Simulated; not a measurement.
Step 2 of the relaxation of Mo vacancy + H interstitial in bcc Mo, charge 0: positions (Å) and forces (eV/Å). Level of theory: PBE, PAW (plane waves to 420 eV). 4×4×4 shifted k-points, no spin polarisation. The relaxation began from host sites. No random moves were made, so the site's symmetry is held. Other starts of this defect can end lower.

```
54
Lattice="9.4825 0.0000 0.0000 0.0000 9.4825 0.0000 0.0000 0.0000 9.4825" Properties=species:S:1:pos:R:3:forces:R:3 pbc="T T T"
Mo     1.5446     1.5563     1.5563    0.3484    0.2758    0.2758
Mo    -0.0175     0.0000     3.1069    0.1640    0.0000    0.3849
Mo     1.5628     1.5690     4.7412    0.1650    0.1220    0.0000
Mo    -0.0175     0.0000     6.3755    0.1640    0.0000   -0.3849
Mo     1.5446     1.5563     7.9261    0.3484    0.2758   -0.2758
Mo    -0.0175     3.1069     0.0000    0.1640    0.3849    0.0000
Mo     1.5628     4.7412     1.5690    0.1650    0.0000    0.1220
Mo    -0.0119     3.1401     3.1401    0.0787    0.2159    0.2159
Mo     1.5441     4.7412     4.7412    0.3031    0.0000    0.0000
Mo    -0.0119     3.1401     6.3423    0.0787    0.2159   -0.2159
Mo     1.5628     4.7412     7.9135    0.1650    0.0000   -0.1220
Mo    -0.0175     6.3755     0.0000    0.1640   -0.3849    0.0000
Mo     1.5446     7.9261     1.5563    0.3484   -0.2758    0.2758
Mo    -0.0119     6.3423     3.1401    0.0787   -0.2159    0.2159
Mo     1.5628     7.9135     4.7412    0.1650   -0.1220    0.0000
Mo    -0.0119     6.3423     6.3423    0.0787   -0.2159   -0.2159
Mo     1.5446     7.9261     7.9261    0.3484   -0.2758   -0.2758
Mo     3.1474     0.0000     0.0000    0.6997    0.0000    0.0000
Mo     4.7467     1.5727     1.5727   -0.0511    0.1144    0.1144
Mo     3.1477     0.0000     3.1532    0.1129    0.0000    0.1121
Mo     4.7438     1.5573     4.7412   -0.0533    0.2286    0.0000
Mo     3.1477     0.0000     6.3292    0.1129    0.0000   -0.1121
Mo     4.7467     1.5727     7.9098   -0.0511    0.1144   -0.1144
Mo     3.1477     3.1532     0.0000    0.1129    0.1121    0.0000
Mo     4.7438     4.7412     1.5573   -0.0533    0.0000    0.2286
Mo     3.1342     3.1398     3.1398    0.1887    0.2082    0.2082
Mo     4.7389     4.7412     4.7412   -0.0068    0.0000    0.0000
Mo     3.1342     3.1398     6.3426    0.1887    0.2082   -0.2082
Mo     4.7438     4.7412     7.9251   -0.0533    0.0000   -0.2286
Mo     3.1477     6.3292     0.0000    0.1129   -0.1121    0.0000
Mo     4.7467     7.9098     1.5727   -0.0511   -0.1144    0.1144
Mo     3.1342     6.3426     3.1398    0.1887   -0.2082    0.2082
Mo     4.7438     7.9251     4.7412   -0.0533   -0.2286    0.0000
Mo     3.1342     6.3426     6.3426    0.1887   -0.2082   -0.2082
Mo     4.7467     7.9098     7.9098   -0.0511   -0.1144   -0.1144
Mo     6.3756     0.0000     0.0000   -0.3710    0.0000    0.0000
Mo     7.9273     1.5494     1.5494   -0.2295    0.2621    0.2621
Mo     6.3387     0.0000     3.1396   -0.2450    0.0000    0.2328
Mo     7.9085     1.5688     4.7412   -0.1091    0.1356    0.0000
Mo     6.3387     0.0000     6.3429   -0.2450    0.0000   -0.2328
Mo     7.9273     1.5494     7.9331   -0.2295    0.2621   -0.2621
Mo     6.3387     3.1396     0.0000   -0.2450    0.2328    0.0000
Mo     7.9085     4.7412     1.5688   -0.1091    0.0000    0.1356
Mo     6.3426     3.1418     3.1418   -0.2879    0.2154    0.2154
Mo     7.9300     4.7412     4.7412   -0.3051    0.0000    0.0000
Mo     6.3426     3.1418     6.3407   -0.2879    0.2154   -0.2154
Mo     7.9085     4.7412     7.9136   -0.1091    0.0000   -0.1356
Mo     6.3387     6.3429     0.0000   -0.2450   -0.2328    0.0000
Mo     7.9273     7.9331     1.5494   -0.2295   -0.2621    0.2621
Mo     6.3426     6.3407     3.1418   -0.2879   -0.2154    0.2154
Mo     7.9085     7.9136     4.7412   -0.1091   -0.1356    0.0000
Mo     6.3426     6.3407     6.3407   -0.2879   -0.2154   -0.2154
Mo     7.9273     7.9331     7.9331   -0.2295   -0.2621   -0.2621
H      1.3345     0.0000     0.0000   -0.6481    0.0000    0.0000
```

The cell's energy here lies 0.24 eV above the relaxed end, reached after 5 steps.
